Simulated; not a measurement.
The parent structure is Sn in the diamond structure (space group Fd-3m, No. 227).

```
CELL_PARAMETERS angstrom
      0.00000     3.28336     3.28336
      3.28336     0.00000     3.28336
      3.28336     3.28336     0.00000
ATOMIC_POSITIONS crystal
  Sn 0.25000 0.25000 0.25000
  Sn 0.00000 0.00000 0.00000
```

The other end (x = 1) is Ge in the diamond structure (space group Fd-3m, No. 227): 22.84 Å³/atom, gap 0.36 eV.

Calculations: unnamed code, r2SCAN, PAW, cutoff 500 eV, no spin-orbit coupling.

For the base:

```
Quantity            Value
---------------  --------
Volume per atom  35.40 Å³
```

One thing is altered: a fraction x = 0.625 of the Sn sites is given to Ge, ordered in a cell of 8 atoms (starting symmetry Cm) and fully relaxed.

Tabulated Pauling electronegativity and covalent radius: Sn 1.96, 1.39 Å; Ge 2.01, 1.20 Å.

Starting cell:

```xyz
8
Lattice="0.0000 -3.0201 -3.0201 -3.0201 -3.0201 6.0403 -6.0403 3.0201 -3.0201" Properties=species:S:1:pos:R:3 pbc="T T T"
Ge    -7.5504    -1.5101     1.5101
Sn    -4.5302    -4.5302     1.5101
Ge    -1.5101    -1.5101     1.5101
Sn    -4.5302    -1.5101    -1.5101
Sn     0.0000     0.0000     0.0000
Ge    -3.0201     0.0000    -3.0201
Ge    -3.0201    -3.0201     0.0000
Ge    -6.0403     0.0000     0.0000
```

### Question
Estimate the effect on the volume per atom and mixing energy.

### Answer
The volume per atom shrinks by 8.13 Å³ (35.40 Å³ → 27.27 Å³); the mixing energy amounts to +0.04 eV/atom (to 0.01 eV only: unlike meshes or grids).

These are small ordered cells, not random alloys; other orderings at the same x differ. No phonon test of stability was made. The final runs are not spin-polarised. The zero or small gap of Sn3Ge5 can change with the level of theory.
